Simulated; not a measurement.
Given:

```yaml
crystal:
  lattice:
    - [-0.04442, 2.99077, 3.07951]
    - [2.99077, -0.04442, 3.07951]
    - [2.94635, 2.94635, 0.00000]
  atoms:
    - { symbol: Zn, position: [0.50257, 0.50257, 0.49743] }
    - { symbol: Te, position: [0.24743, 0.24743, 0.25257] }
```

All values below come from PBEsol with spin-orbit coupling, rigid bands (plane waves, PAW). Condition of this run: uniaxial stress along [110] of 2 GPa (compression positive) (the target of the relaxation). Cell: cell and atoms relaxed with PBEsol, then loaded as said.

### Question
What conductivity effective mass do dilute electrons have at 300 K?

### Answer
0.089 mₑ.

### Question
What conductivity effective mass do dilute holes have at 300 K?

### Answer
0.23 (x), 0.23 (y), 0.46 (z) mₑ, from the diagonal of the conductivity tensor. These aren't the principal masses: the tensor has a large xy term, and holes are lighter along the load than across it in the xy plane.

### Question
And the band gap?

### Answer
0.91 eV at this level; semilocal functionals usually fall short of the measured gap.

Rigid bands, one relaxation time for all states, no polarons.

This is zincblende ZnTe (space group No. 216 when unloaded); the load along [110] lowers its symmetry to Imm2.
